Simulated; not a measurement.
Input:

```
CELL_PARAMETERS angstrom
      5.13899     0.00000     0.00000
      0.00000     5.93400     4.58828
      0.00000    -2.96700     4.58828
ATOMIC_POSITIONS crystal
  Li 0.02162 0.71420 0.41381
  Li 0.49519 0.24245 0.95069
  Li 0.05085 0.19986 0.38674
  Li 0.48399 0.65254 0.80711
  Ta 0.98014 0.98470 0.98655
  Ta 0.52116 0.46872 0.45654
  Ta 0.00985 0.48877 0.95900
  Ta 0.54968 0.98938 0.55846
  Ta 0.54464 0.83232 0.13876
  O  0.39238 0.23257 0.54415
  O  0.33829 0.57661 0.14569
  O  0.87748 0.08955 0.65892
  O  0.83739 0.43740 0.29638
  O  0.30907 0.89826 0.83174
  O  0.19736 0.55351 0.65847
  O  0.69114 0.08506 0.19333
  O  0.13358 0.25319 0.02574
  O  0.63548 0.72646 0.49319
  O  0.69261 0.44301 0.79465
  O  0.21173 0.93786 0.31015
```

Spin-polarised, with starting moments of sign Li0 Li0 Li0 Li+ Ta+ Ta0 Ta+ Ta0 Ta+ O0 O0 O0 O0 O0 O0 O0 O0 O0 O0 O0.

Calculations: PBEsol, no SOC, earlier PAW set. Settings: 5×4×5 k-points, 0.01 eV Fermi–Dirac smearing.

Task: Predict the total moment of the cell, pressure and gap of the supercell.

Result: 
* **Total moment of the cell**: 0.0 μB
* **Pressure**: 4.0 GPa
* **Gap of the supercell**: zero

Other magnetic orders, which the real material may have, were not ruled out. The cell is small, so the values are those of an ordered compound at a high defect concentration; dilute-limit values will differ. A case with no gap was solved on a k-mesh chosen for an insulator, which is coarse for it. Seeded moments were not kept for Ta on a O site (antisite). No Hubbard U is applied, and correlation can decide whether such a compound is a metal. The cell was made from LiTaO₃ (space group R3c, No. 161) by this change: Ta on a O site (antisite). The atoms were then relaxed with the lattice held at the host's, and the added Ta moved far off the O site, so the final structure is no longer a simple antisite. The defect cell is spin-polarised and ends with 0.0 μB.
